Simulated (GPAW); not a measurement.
Worked example: self-consistent single point of Ni3Fe (P4mm, 4 atoms in the cell) in GPAW.

Level of theory: PBE, real-space grid, GPAW PAW datasets PBE (gpaw-data 1.0.1) (GPAW 25.7.0).

The change in words: lattice scaled by 0.98. Reference geometry:
```xyz
4
Lattice="3.5394 0.0000 0.0000 0.0000 3.5394 0.0000 0.0000 0.0000 3.5394" Properties=species:S:1:pos:R:3 pbc="T T T"
Fe     0.0000     0.0000     0.0500
Ni     0.0000     1.7697     1.7697
Ni     1.7697     0.0000     1.7697
Ni     1.7697     1.7697     0.0000
```
Moments meant for the start (each program seeds them in its own way; μB, in the order of the atoms Fe Ni Ni Ni): 3.0 0.5 0.5 0.5.

Reference input (self-consistent single point, DFT PBE, real-space grid, GPAW PAW datasets PBE (gpaw-data 1.0.1)): spinpol = true; mode = fd; h = 0.18 Å; xc = PBE; kpts = 3 3 3; mesh shift (steps) = 0 0 0; occupations.name = methfessel-paxton; occupations.width = 0.1 eV; occupations.order = 0; nbands = -12; convergence.density = 1e-05 e/electron; symmetry.symmorphic = false. This run's input differs from it in these lines:

```diff
@@ -4,9 +4,9 @@
 atoms = Atoms(['Fe', 'Ni', 'Ni', 'Ni'],
-              cell=[[3.539350, 0.000000, 0.000000],
-                    [0.000000, 3.539350, 0.000000],
-                    [0.000000, 0.000000, 3.539350]],
-              positions=[[0.000000, 0.000000, 0.050000],
-                         [0.000000, 1.769675, 1.769675],
-                         [1.769675, 0.000000, 1.769675],
-                         [1.769675, 1.769675, 0.000000]],
+              cell=[[3.468563, 0.000000, 0.000000],
+                    [0.000000, 3.468563, 0.000000],
+                    [0.000000, 0.000000, 3.468563]],
+              positions=[[0.000000, 0.000000, 0.049000],
+                         [0.000000, 1.734282, 1.734282],
+                         [1.734282, 0.000000, 1.734282],
+                         [1.734282, 1.734282, 0.000000]],
               pbc=True)
```

Output, abridged:

```
     iter     time        total  log10-change:  magmom
                         energy   eigst   dens
iter:   1 --:--:--   -31.149043                   +4.5057
iter:   2 --:--:--   -30.865010   -0.01  -1.82    +4.3760
iter:   3 --:--:--   -30.950053   -0.41  -1.86    +4.4273
iter:   4 --:--:--   -31.624234   -0.74  -1.90    +4.4244
iter:   5 --:--:--   -32.287579   -0.65  -1.88    +4.4386
   [... 2 lines left out ...]
iter:   8 --:--:--   -31.456945   -1.59  -2.13    +4.4355
iter:   9 --:--:--   -31.323898   -1.97  -2.29    +4.4354
iter:  10 --:--:--   -31.279545   -2.51  -2.57    +4.4417
   [... lines left out ...]
iter: 100 --:--:--   -31.319854c  -6.52  -4.16    +4.4444

Did not converge!

Here are some tips:

1) Make sure the geometry and spin-state is physically sound.
2) Use less aggressive density mixing.
3) Solve the eigenvalue problem more accurately at each scf-step.
4) Use a smoother distribution function for the occupation numbers.
5) Try adding more empty states.
6) Use enough k-points.
7) Don't let your structure optimization algorithm take too large steps.
8) Solve the Poisson equation more accurately.
9) Better initial guess for the wave functions.

See details here:

    https://gpaw.readthedocs.io/documentation/convergence.html
Traceback (most recent call last):
   [... frames left out ...]
gpaw.KohnShamConvergenceError: Did not converge!  See text output for help.
```

The run ended unconverged at the limit of 100 iterations set in its input (maxiter = 100). The total energy had met its criterion (marked c), but the density and eigenstates had not.

The starting cell has typed, rounded lattice constants, without a prior relaxation at this level. Its lattice was rescaled by up to half a per cent. One atom was moved a little off its site on purpose. For this run, on top of that: lattice scaled by 0.98.

Cost on one core of a shared machine: roughly 9 min.
